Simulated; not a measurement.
A periodic model of amorphous Ge₄₅Se₄₅: The frame is taken from the quench, at a set temperature of 300 K (mean kinetic temperature of the stretch 295 K), run with the CHGNet potential and a short-range wall. The volume is set by the preparation, not predicted. It is a model cell: composition and starting density were chosen by hand, and all elements were melted together. Levels lie close to the Fermi energy in this frame, and no moments were tried. The stretch lasted under a few ps.

```xyz
90
Lattice="13.1932 0.0000 0.0000 0.0000 13.1932 0.0000 0.0000 0.0000 13.1932" Properties=species:S:1:pos:R:3 pbc="T T T"
Ge     0.1653    10.9888     8.4411
Ge    10.9114    12.7541     2.1382
Ge     3.0270     5.4922    12.6848
Ge     3.5091     0.5895     5.8658
Ge     2.9931    12.3852     3.2521
Ge     0.8074     7.4874     2.4278
Ge     3.2390     4.5178     3.9361
Ge     9.8965     9.8783     6.0565
Ge     0.8668     4.5236     7.1356
Ge     9.2771     3.1291     9.1324
Ge     7.2038     8.5434     0.6649
Ge     6.0906     9.3615    10.0861
Ge     3.4013     9.7243    12.6941
Ge     7.2071     1.6100     9.7989
Ge    12.9700     4.0990    10.2042
Ge     3.1095     1.7444    12.9645
Ge     9.5421    10.8875    12.4699
Ge     6.1494     2.8244    11.8111
Ge    10.9397     9.8584     1.8714
Ge     0.4507     1.4738     1.3214
Ge     3.5316     8.7334     4.7144
Ge     8.2323     0.2046     6.6879
Ge     3.7944     7.1215     1.2939
Ge     0.0329    11.2952     3.9608
Ge     4.7192     8.7418     7.4250
Ge     6.8009     9.0105     6.0959
Ge    10.5828     2.0967     6.0691
Ge    11.9783     0.4983    10.9382
Ge     5.5241     0.8746     7.0822
Ge     8.6756     7.4641     7.8279
Ge     5.4198     6.6682     5.2091
Ge     3.0986     9.8170     9.3305
Ge    11.1292     5.1073     1.5445
Ge    11.4640     7.3250    12.7608
Ge     7.7550    10.9470     0.9554
Ge     7.4049    12.7315     4.0386
Ge     1.2363     1.2906     6.2016
Ge     0.5300     5.1846    12.5412
Ge     9.3078     5.2944    12.4227
Ge    12.6178     7.4542     9.3455
Ge    10.6407     9.0647    11.2981
Ge     8.7596     3.5768     2.5949
Ge     6.4702    11.9416    12.1903
Ge     3.8838     4.9370     7.2431
Ge    10.5543     4.6696     6.3667
Se     8.2302     8.0098    10.5690
Se     9.7617     7.6102     1.4018
Se     8.0155    10.5976     7.4605
Se     5.4754     8.2563    12.2038
Se     3.0849    11.3863     5.8849
Se     3.7927     3.9540     1.4158
Se    10.3279     0.7876     8.2937
Se     4.4773     1.1332     3.5456
Se    10.0946     5.2315     3.8958
Se     8.4523     1.9637     5.0660
Se     0.3911     2.4323     8.1446
Se     9.6349    11.7594     4.5456
Se     5.0562     2.9674     8.3755
Se     0.2154     2.3155    12.1201
Se    12.7738    12.5405     6.1816
Se     5.4117     4.1626     5.0369
Se    11.8225     1.5941     3.1927
Se    10.0435     3.1999     0.4409
Se     8.2440     4.8119     7.4739
Se     0.2601     4.9150     1.9158
Se     3.6816     3.6249    11.1203
Se    13.0478     9.0552     0.5067
Se     8.5283     0.2580     1.8936
Se     5.1825     6.7202     8.7804
Se     8.7632     7.7473     5.1790
Se    12.2312     6.2546     6.6535
Se     5.4417     0.9229     0.1585
Se     1.3247     9.2063     7.5270
Se     1.3897     5.8319     9.5236
Se     2.0427     6.6203     4.6288
Se     8.4382    13.0806    11.1927
Se     4.0141    11.6588    11.3215
Se     1.1175     3.1953     4.6315
Se     6.2351    10.4417     4.1342
Se     0.7834    12.4444    10.2597
Se     5.8052    12.8911     9.0683
Se     1.6740     8.9415    11.2030
Se    12.0517     8.9382     4.0321
Se    11.7888    12.1146    12.8526
Se    10.7610     5.5894    10.1275
Se    11.0361    10.0782     8.9878
Se     6.8605     4.8329    12.6677
Se     3.0374     9.2778     2.2466
Se     6.0184     7.1539     2.2872
Se     1.9875    12.8985     0.7144
```

Computed with PBE-D3(BJ), scalar-relativistic without spin-orbit coupling, PAW (unnamed code default set, large-core Se) (plane waves to 420 eV). Sampling: one k-point at (1/4, 1/4, 1/4); Fermi-Dirac width 0.05 eV; no spin polarisation. One k-point is coarse where levels lie close to the Fermi energy, as here: forces can move by some tenths of an eV/Å on a denser mesh.

Question: What static pressure (without the ions' kinetic part) does the frame have on this sampling and cutoff?

Answer: 1.10 GPa

Question: Give the DFT forces beside those of the CHGNet potential, and the mean absolute difference of the components.

Answer: 
| atom | Fx | Fy | Fz | Fx CHGNet | Fy CHGNet | Fz CHGNet |
|---|---|---|---|---|---|---|
| Ge1 | -1.53 | 0.94 | 0.00 | -0.63 | 0.65 | 0.01 |
| Ge2 | 0.11 | -0.42 | 0.47 | 0.17 | 0.27 | 0.17 |
| Ge3 | 0.56 | -0.51 | -0.30 | -0.10 | -0.16 | 0.06 |
| Ge4 | 0.52 | -0.78 | -0.87 | -0.22 | 0.00 | -0.44 |
| Ge5 | -0.03 | -0.57 | -0.32 | 0.06 | 0.02 | 0.26 |
| Ge6 | -0.12 | 0.60 | 0.28 | -0.11 | 0.35 | 0.19 |
| Ge7 | -0.61 | -0.47 | -0.87 | 0.00 | 0.00 | -0.01 |
| Ge8 | 1.15 | -0.18 | 0.24 | 0.47 | -0.25 | 0.17 |
| Ge9 | 1.22 | 0.98 | -0.75 | 0.27 | 0.25 | -0.52 |
| Ge10 | 0.13 | 0.09 | 0.56 | 0.11 | 0.04 | 0.08 |
| Ge11 | 0.83 | -0.38 | 0.43 | 0.43 | -0.19 | 0.33 |
| Ge12 | 0.81 | 0.27 | -0.13 | 0.42 | -0.02 | -0.34 |
| Ge13 | 0.00 | 0.19 | 0.36 | -0.04 | 0.31 | -0.16 |
| Ge14 | -0.09 | 0.22 | -0.20 | 0.04 | 0.29 | 0.34 |
| Ge15 | -0.85 | 0.28 | -0.15 | -0.56 | 0.56 | 0.10 |
| Ge16 | -0.02 | 0.74 | -0.17 | 0.13 | 0.20 | -0.11 |
| Ge17 | 0.69 | 0.88 | -0.25 | 0.26 | 0.01 | -0.07 |
| Ge18 | -1.04 | -0.79 | -0.45 | -0.40 | -0.71 | -0.38 |
| Ge19 | 0.43 | -0.24 | 0.27 | 0.27 | -0.36 | 0.27 |
| Ge20 | -0.16 | 0.88 | 0.62 | 0.01 | 0.06 | 0.39 |
| Ge21 | -0.05 | -0.09 | 0.03 | 0.22 | -0.23 | -0.03 |
| Ge22 | -0.30 | -1.10 | 0.65 | -0.17 | -0.30 | 0.61 |
| Ge23 | 0.00 | -0.47 | 0.61 | -0.13 | -0.16 | 0.15 |
| Ge24 | 0.21 | -0.02 | 0.11 | 0.08 | -0.07 | -0.01 |
| Ge25 | -0.73 | -0.10 | 0.36 | -0.13 | -0.26 | 0.29 |
| Ge26 | 0.39 | 1.16 | -0.95 | -0.11 | 0.28 | -0.33 |
| Ge27 | 1.88 | -0.28 | -0.27 | 1.00 | 0.25 | 0.25 |
| Ge28 | -0.53 | 0.34 | -0.40 | -0.21 | -0.04 | -0.19 |
| Ge29 | 0.87 | 1.08 | -0.26 | 0.57 | 0.59 | -0.38 |
| Ge30 | 0.37 | -0.59 | 0.66 | 0.03 | -0.17 | 0.23 |
| Ge31 | 0.74 | 0.09 | -0.45 | -0.13 | -0.18 | -0.19 |
| Ge32 | -0.16 | 0.05 | 0.22 | -0.06 | -0.12 | -0.05 |
| Ge33 | -0.05 | 0.79 | 0.19 | -0.19 | 0.25 | -0.18 |
| Ge34 | 0.78 | -1.06 | 0.52 | 0.38 | -0.30 | 0.04 |
| Ge35 | -0.44 | 0.66 | 1.04 | -0.15 | 0.27 | 0.09 |
| Ge36 | -0.58 | -0.40 | 0.37 | -0.34 | -0.57 | -0.13 |
| Ge37 | -0.76 | 0.27 | -0.48 | 0.16 | -0.17 | -0.40 |
| Ge38 | -0.47 | 0.05 | 0.42 | 0.07 | 0.07 | 0.09 |
| Ge39 | -0.16 | 0.43 | -0.22 | -0.10 | 0.20 | -0.04 |
| Ge40 | 0.08 | 0.02 | -0.47 | -0.19 | 0.09 | -0.06 |
| Ge41 | -1.12 | 0.48 | -1.65 | -0.89 | 0.34 | -0.63 |
| Ge42 | -1.14 | -0.59 | 0.50 | -0.50 | -0.17 | 0.20 |
| Ge43 | -0.33 | 0.51 | -0.02 | -0.05 | 0.25 | 0.11 |
| Ge44 | 0.08 | -0.26 | 0.54 | 0.37 | -0.04 | 0.05 |
| Ge45 | -1.02 | -0.78 | -0.11 | -0.31 | -0.76 | 0.37 |
| Se46 | 0.69 | 0.13 | 0.54 | 0.59 | 0.01 | -0.27 |
| Se47 | -0.53 | 0.23 | 0.06 | -0.32 | 0.09 | 0.18 |
| Se48 | -0.56 | 0.04 | 0.97 | -0.11 | 0.29 | 0.60 |
| Se49 | -1.27 | -0.47 | -0.40 | -0.84 | -0.45 | -0.32 |
| Se50 | -0.15 | 0.10 | -0.05 | 0.17 | 0.39 | -0.38 |
| Se51 | -0.24 | 0.11 | 0.04 | -0.11 | 0.17 | 0.16 |
| Se52 | -0.66 | 0.51 | -0.63 | -0.23 | 0.10 | -0.27 |
| Se53 | -0.47 | -0.17 | 0.51 | -0.25 | -0.33 | 0.22 |
| Se54 | 0.22 | -0.07 | -0.15 | 0.12 | -0.11 | -0.30 |
| Se55 | -0.67 | 1.44 | -0.68 | -0.63 | 0.81 | -0.44 |
| Se56 | -0.57 | -0.87 | 0.89 | -0.09 | -0.44 | 0.46 |
| Se57 | 0.40 | 0.15 | 0.01 | 0.27 | 0.21 | -0.15 |
| Se58 | 0.02 | -0.08 | -0.20 | -0.14 | 0.25 | -0.24 |
| Se59 | 0.09 | -0.03 | 0.31 | -0.09 | 0.14 | 0.15 |
| Se60 | -0.06 | -0.28 | 0.28 | 0.11 | -0.35 | 0.15 |
| Se61 | 0.03 | 0.37 | 0.01 | -0.07 | 0.22 | 0.06 |
| Se62 | 0.22 | -0.29 | -0.19 | -0.14 | -0.15 | -0.05 |
| Se63 | 0.45 | -0.89 | -0.52 | 0.26 | -0.50 | -0.40 |
| Se64 | 0.13 | 0.12 | -0.25 | 0.06 | 0.11 | -0.11 |
| Se65 | 0.79 | -0.53 | -0.14 | 0.39 | -0.14 | 0.04 |
| Se66 | 0.65 | -0.12 | -0.13 | 0.25 | -0.15 | 0.13 |
| Se67 | -0.50 | 0.30 | 0.00 | -0.11 | 0.01 | 0.22 |
| Se68 | -0.16 | 0.23 | -0.78 | -0.17 | -0.01 | -0.31 |
| Se69 | 0.07 | 0.01 | -0.44 | -0.18 | 0.10 | -0.30 |
| Se70 | -0.27 | 0.00 | -0.39 | -0.18 | 0.14 | 0.03 |
| Se71 | 0.14 | 0.93 | 0.40 | 0.13 | 0.31 | 0.22 |
| Se72 | 0.85 | 0.03 | 0.17 | 0.46 | 0.13 | -0.11 |
| Se73 | 0.22 | -0.91 | -0.16 | 0.11 | -0.50 | 0.00 |
| Se74 | 0.53 | -0.12 | -0.16 | 0.19 | 0.05 | -0.28 |
| Se75 | 0.32 | 0.00 | 0.60 | 0.03 | 0.13 | 0.11 |
| Se76 | 0.13 | -0.25 | 0.28 | -0.01 | -0.02 | 0.00 |
| Se77 | 0.17 | 0.29 | -0.35 | 0.05 | 0.00 | 0.08 |
| Se78 | -0.30 | -0.29 | 0.07 | -0.01 | 0.17 | 0.40 |
| Se79 | -0.34 | -0.47 | -0.23 | -0.29 | -0.03 | -0.13 |
| Se80 | 0.78 | -0.19 | -0.38 | 0.19 | -0.17 | -0.35 |
| Se81 | -0.21 | -0.52 | 0.68 | 0.03 | -0.51 | 0.40 |
| Se82 | 0.02 | -0.34 | -0.50 | 0.16 | -0.20 | -0.29 |
| Se83 | 0.37 | 0.35 | -0.05 | 0.36 | 0.27 | -0.11 |
| Se84 | -0.56 | -0.08 | 0.42 | -0.28 | -0.07 | 0.19 |
| Se85 | 0.20 | -0.49 | -0.33 | 0.28 | -0.39 | -0.41 |
| Se86 | 0.24 | 0.02 | 0.02 | 0.36 | -0.04 | 0.05 |
| Se87 | 0.13 | 0.60 | 0.20 | -0.04 | 0.61 | 0.24 |
| Se88 | -0.22 | 1.23 | 0.26 | -0.23 | 0.21 | 0.26 |
| Se89 | 0.39 | -0.49 | 0.28 | 0.30 | -0.17 | 0.46 |
| Se90 | -0.08 | -1.25 | 0.35 | -0.14 | -0.54 | 0.22 |
(forces in eV/Å)
Mean absolute difference 0.285 eV/Å against an r.m.s. DFT component of 0.54 eV/Å.
